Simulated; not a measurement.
## SrTiO3: strain tensor (xx, yy, zz, yz, xz, xy) = (+0.36, +0.71, +0.48, +0.11, −0.01, +1.24) %

Consider SrTiO3 in the cubic perovskite structure (space group Pm-3m, No. 221; a = 3.908 Å). Axes: x, y, z lie along the cube axes.

It is then changed as follows: the symmetric strain tensor [0.0036 0.0124 0.0000; 0.0124 0.0071 0.0011; 0.0000 0.0011 0.0048]; the atoms relax in the strained cell.

The values are results of DFT with r2SCAN, PAW potentials and a 500 eV plane-wave cutoff, without spin-orbit coupling, earlier PAW set, not measurements. Settings: 9×9×9 k-points, 0.05 eV Fermi–Dirac smearing.

| quantity | base | changed | shift |
|---|---|---|---|
| volume per atom | 11.93 Å³ | 12.12 Å³ | +0.184 Å³ |
| shortest interatomic distance | 3.692 bohr | 3.706 bohr | +0.014 bohr |
| energy relative to the base (free energy F) | 0 meV/atom | +4.4 meV/atom | +4.4 meV/atom |
| pressure (mean of the normal stresses, compression positive) | 0.00 GPa | -2.78 GPa | -2.78 GPa |
| band gap | 2.27 eV | 2.17 eV | -0.10 eV |
| gap character | – | indirect, R₂ → Γ | – |
| smallest direct gap | 2.63 eV | 2.49 eV | -0.14 eV |
| stress (xx, yy, zz, yz, xz, xy; compression positive) | – | (-2.42, -3.21, -2.71, -0.26, 0.02, -2.94) GPa | – |

Cost of the whole job for the changed cell (relaxation, final SCF and bands): very roughly 2.6 core-minutes.

Whether these cells are dynamically stable was not tested. The final runs are not spin-polarised. Many cubic perovskites are stable only at high temperature; tilts and polar distortions were not tested. Labels are those of the standard path for the cell's own space group.
